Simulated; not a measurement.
## Ru-slab (3×3) on WS2 (√7×√7), started at antiparallel, no shift (WS2 trigonal-prismatic (1H); layers strained to one cell); the local minimum reached from a spacing of 2.9 Å, and another start can end elsewhere

Method: PBE+D3(BJ) (plane waves to 420 eV, PAW). Spin–orbit coupling is left out; the runs are not spin-polarised; with elements this heavy it can move edges by tenths of an eV. Its k-point mesh 5×5×1, Fermi–Dirac width 0.05 eV. A dipole correction is on.

| Property | Result |
|---|---|
| height gap between the topmost S and the lowest Ru atoms (both facing planes are buckled) | 1.96 Å |
| step of the vacuum level across the stack (top less bottom) | +0.36 eV |
| in-plane strain of Ru-slab against the same thin slab relaxed alone | +4.5 % |
| interaction energy of the frozen layers | -129.9 meV/Å² |
| interaction energy without the D3 term at this geometry | -51.4 meV/Å² |
| work functions of the lower and upper faces | 4.45 and 4.81 eV |
| estimate of the barrier from a rigid shift of the sheet's edges | withheld, since binding this strong or this close can mix the sheet's bands with the metal's |
| work function of the free Ru-slab face | 4.92 eV |
| electron barrier by the Schottky–Mott rule, from the layers frozen as in the stack | 1.19 eV |

```
CELL_PARAMETERS angstrom
      8.35888     0.00000     0.00000
     -4.17944     7.23900     0.00000
      0.00000     0.00000    30.44500
ATOMIC_POSITIONS crystal
  S  0.24562 0.05087 0.31222
  S  0.38472 0.47789 0.31246
  S  0.52211 0.90682 0.31246
  S  0.66667 0.33333 0.31538
  S  0.80525 0.75438 0.31222
  S  0.94913 0.19475 0.31222
  S  0.09318 0.61528 0.31246
  W  0.18872 0.23911 0.36267
  W  0.33333 0.66667 0.36341
  W  0.47799 0.09480 0.36635
  W  0.61682 0.52201 0.36635
  W  0.76089 0.94961 0.36267
  W  0.90520 0.38318 0.36635
  W  0.05039 0.81128 0.36267
  S  0.23396 0.05108 0.41489
  S  0.36562 0.47107 0.41742
  S  0.52893 0.89455 0.41742
  S  0.66667 0.33333 0.42203
  S  0.81713 0.76604 0.41489
  S  0.94892 0.18287 0.41489
  S  0.10545 0.63438 0.41742
  Ru 0.88271 0.77938 0.48820
  Ru 0.89667 0.11729 0.48820
  Ru 0.88679 0.44271 0.48629
  Ru 0.21378 0.76718 0.48824
  Ru 0.22062 0.10333 0.48820
  Ru 0.23282 0.44660 0.48824
  Ru 0.55340 0.78622 0.48824
  Ru 0.55592 0.11321 0.48629
  Ru 0.55729 0.44408 0.48629
  Ru 0.77715 0.89103 0.55532
  Ru 0.77675 0.22249 0.55436
  Ru 0.77751 0.55426 0.55436
  Ru 0.10897 0.88612 0.55532
  Ru 0.11388 0.22285 0.55532
  Ru 0.10848 0.55160 0.55458
  Ru 0.44312 0.89152 0.55458
  Ru 0.44574 0.22325 0.55436
  Ru 0.44840 0.55688 0.55458
  Ru 0.88889 0.77778 0.62367
  Ru 0.88889 0.11111 0.62367
  Ru 0.88889 0.44444 0.62378
  Ru 0.22222 0.77778 0.62359
  Ru 0.22222 0.11111 0.62367
  Ru 0.22222 0.44444 0.62359
  Ru 0.55556 0.77778 0.62359
  Ru 0.55556 0.11111 0.62378
  Ru 0.55556 0.44444 0.62378
  Ru 0.77778 0.88889 0.68987
  Ru 0.77778 0.22222 0.68999
  Ru 0.77778 0.55556 0.68999
  Ru 0.11111 0.88889 0.68987
  Ru 0.11111 0.22222 0.68987
  Ru 0.11111 0.55556 0.68979
  Ru 0.44444 0.88889 0.68979
  Ru 0.44444 0.22222 0.68999
  Ru 0.44444 0.55556 0.68979
```
